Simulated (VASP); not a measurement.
# K2S: stress against strain

K2S (antifluorite, Fm-3m, 32.885 Å³/atom and stress up to 0.07 GPa in the relaxed cell, cube axes along x, y and z) under an equal strain ε along x and y, with z held. PBEsol in VASP (plane waves, PAW), 480 eV, 8×8×8 Γ-centred mesh, Gaussian smearing 0.05 eV; ions are relaxed, or left where forces stay under 0.02 eV/Å, within the symmetry of each cell. Stress is positive for a compressed cell.

Here s stands for strain and y for stress xx.

| strain (%) | stress xx (GPa) |
|---|---|
| -3.00 | ? |
| -1.50 | 0.85 |
| -1.00 | 0.58 |
| -0.50 | 0.32 |
| 0.00 | 0.07 |
| 0.50 | -0.17 |
| 1.00 | -0.40 |
| 1.50 | -0.62 |

Q: Using a straight line, estimate the missing y at s = -3.00 from the other rows, showing the fit.

A: Means: s 0, y 0.090. About the means, the sum of products is -3.4300 and the sum of squares of s is 7.0000; the slope is their ratio. Least squares gives y = 0.090 - 0.4900·s. Residuals (row less fit): 0.025, 0.000, -0.015, -0.020, -0.015, 0.000, 0.025; standard error 0.020 (degrees of freedom: 5). The slope gives the elastic constants C11 + C12 = 49.0 ± 0.8 GPa (± standard error of the fit, which holds the terms cut off). At the withheld row, y = 0.090 - 0.4900 × (-3.0) = 1.560 GPa. The calculation gives 1.72 GPa, 0.160 GPa above the prediction (6.8 % of the range of y in the table). The row lies outside the fitted rows, so this is an extrapolation. From the scatter of the fitted rows alone, a prediction at this place has a standard error of 0.032 GPa, so the miss is 5.0 times that.

A polynomial of degree 2 through the 12 other runs of the series gives 1.71 there, so most of the miss is curvature that the fit leaves out. Rows are the converged runs of the series near zero and its far end, less any whose ions stayed unrelaxed beside relaxed ones; series whose fitted rows scatter by over a few per cent of the range, as at a crossing or softening among them, aren't shown in this form. Most that stay on the fit to the last digits aren't either.
